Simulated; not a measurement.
## Point defects in ZnCu2SnSe4

The parent structure is an 8-atom supercell of ZnCu2SnSe4 (space group I-4, No. 82; a = 5.764 Å, c = 11.526 Å) at its relaxed geometry.

One neutral defect a cell, atoms relaxed at fixed cell.

All numbers come from PBE (PAW; 420 eV plane waves; scalar-relativistic without spin-orbit coupling), earlier PAW set.

```json
[
 {"change": "perfect supercell", "largest displacement of a host atom from its site in the perfect cell": "–", "pressure": "0.0 GPa"},
 {"change": "Sn on a Zn site (antisite)", "largest displacement of a host atom from its site in the perfect cell": "0.65 Å", "pressure": "…"},
 {"change": "Sn vacancy", "largest displacement of a host atom from its site in the perfect cell": "0.25 Å", "pressure": "…"},
 {"change": "Cu interstitial (started 2.37 Å from the nearest host atom)", "largest displacement of a host atom from its site in the perfect cell": "…", "pressure": "4.9 GPa"},
 {"change": "Sn on a Cu site (antisite)", "largest displacement of a host atom from its site in the perfect cell": "1.54 Å", "pressure": "4.7 GPa"},
 {"change": "Se vacancy, symmetric start", "largest displacement of a host atom from its site in the perfect cell": "0.75 Å", "pressure": "0.0 GPa"}
]
```

Problem. What belongs in the blanks?

Solution. 
- Sn on a Zn site (antisite), pressure: 4.5 GPa
- Sn vacancy, pressure: -1.2 GPa
- Cu interstitial (started 2.37 Å from the nearest host atom), largest displacement of a host atom from its site in the perfect cell: 0.29 Å

The cell is small, so the values are those of an ordered compound at a high defect concentration; dilute-limit values will differ. The mesh was chosen for an insulator and is coarse for the gapless case. Defects with a symmetric start kept the site's symmetry and may sit on a saddle; the others started slightly shaken. All final runs are without spin polarisation.
